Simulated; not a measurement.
A self-consistent single point of FeNi₃ (Pm-3m, 4 atoms in the cell) with the unnamed code.

Level of theory: LDA (PW92), default PAW files made with PBE (plane waves; the unnamed code).

```
CELL_PARAMETERS angstrom
      3.51042     0.00000     0.00000
      0.00000     3.51042     0.00000
      0.00000     0.00000     3.51042
ATOMIC_POSITIONS crystal
  Fe 0.00000 0.00000 0.00000
  Ni 0.00000 0.50000 0.50000
  Ni 0.50000 0.00000 0.50000
  Ni 0.50000 0.50000 0.00000
```
Moments meant for the start (each program seeds them in its own way; μB, in the order of the atoms Fe Ni Ni Ni): 4.0 2.0 2.0 2.0.

Reference input (self-consistent single point, DFT, PBE, plane waves, default PAW files): basis.ecutwfc = 30.9 Ry; kpoints.mp_grid.grid = 6 6 6; hamiltonian.xc = pbe; hamiltonian.pseudopotentials = {kind: paw} (the program's default PAW files); magnetization.spin_polarized = true; scf.occupations.method = fermi_dirac; scf.occupations.width = 0.0073 Ry. This run's input differs from it in these lines:

Unnamed-code input:
```diff
@@ -15,3 +15,3 @@
 hamiltonian:
-  xc: pbe
+  xc: lda
   pseudopotentials: { kind: paw }
```

Log, with long lists cut:

```
SCF iter   1: F=—  HF=-21739.137815 eV  |F-HF|=—  |Δ(HF+E_count)|=         —  Δρ=1.89e-1 (↑1.89e-1 ↓7.70e-2)  dr2=4.58e0  dr2_m=6.52e0  M=5.405 μB ∫|m|=5.629 μB  β_m=0.30  ethr=3.10e-3  ⟨swp⟩=6.3  Hψ=6403  notcnv=0  defer=6
Mixer restart at iter 1: flushing history
all-band conjugate gradients solve this SCF's bands
preconditioner: auto → Kerker (q_TF=auto, 2.956 Å⁻¹)
   [... lines left out ...]
SCF iter  13: F=—  HF=-21740.304217 eV  |F-HF|=—  |Δ(HF+E_count)|=   6.54e-9  Δρ=1.30e-5 (↑2.64e-6 ↓1.30e-5)  dr2=1.05e-7  dr2_m=1.11e-8  M=4.780 μB ∫|m|=5.100 μB  β_m=0.92  ethr=5.33e-11  ⟨swp⟩=2.1  Hψ=2651  notcnv=0  defer=146
SCF iter  14: F=-21740.304217 eV  HF=-21740.304217 eV  |F-HF|=9.03e-9  |Δ(HF+E_count)|=   4.74e-9  Δρ=3.92e-6 (↑9.05e-7 ↓3.92e-6)  dr2=9.72e-9  dr2_m=9.54e-10  M=4.780 μB ∫|m|=5.100 μB  ethr=5.33e-11  ⟨swp⟩=7.0  Hψ=6826  notcnv=0
SCF 1 converged in 14 iterations: F = -21740.304217 eV  dr2 = 9.72e-9
Magnetization: 4.7801 μB (37.3900 up, 32.6100 down)
Absolute magnetization: 5.1028 μB (∫|ρ↑−ρ↓|, with the PAW one-centre terms)
Spin contamination: 0.0744 ħ² per cell (⟨S²⟩ above its minimum at these occupations)
Per-site moments (μB) at R_I (Å): [(2.8019569495943064, 1.023924737060313), (0.6865249371173668, 1.023924737060313), (0.6865249371173675, 1.023924737060313), (0.686524937117367, 1.023924737060313)]
Free energy (F): -21740.304217 eV
Internal energy: -21740.199986 eV  (E = F + TS)
E sigma→0 (E₀):  -21740.252101 eV
Entropy (-TS):   -0.104231 eV (-26.058 meV/atom)
Fermi energy:    18.427778 eV
--- Forces (eV/Å), atoms counted from 1 ---
  atom   1  Fe    -0.00000000     0.00000000    -0.00000000
   [... zero for the other atoms too ...]
--- Stress (GPa, compression-positive) ---
      -11.531594      -0.000000       0.000000
        0.000000     -11.531594       0.000000
        0.000000      -0.000000     -11.531594
  P = ⅓ Tr σ = -11.5316 GPa (-115.316 kbar)
  The stress holds the Pulay correction. Without it, at fixed plane waves, as pw.x and ABINIT print it: P = -11.6646 GPa
```

The run converged in 14 iterations. Against the reference run the pressure goes from 6.37 to -11.53 GPa and the size of the net moment moves little (1.22 to 1.20 μB/atom).

The starting cell comes from a database of computed structures (which also holds hypothetical and non-ambient phases and stackings), without a prior relaxation at this level. The magnetic order is the one reached from the typed start; others were not searched systematically. With a pressure of about -12 GPa the cell is away from its equilibrium volume at this level. The unnamed code's pressure includes its estimate of the finite-basis (Pulay) stress.
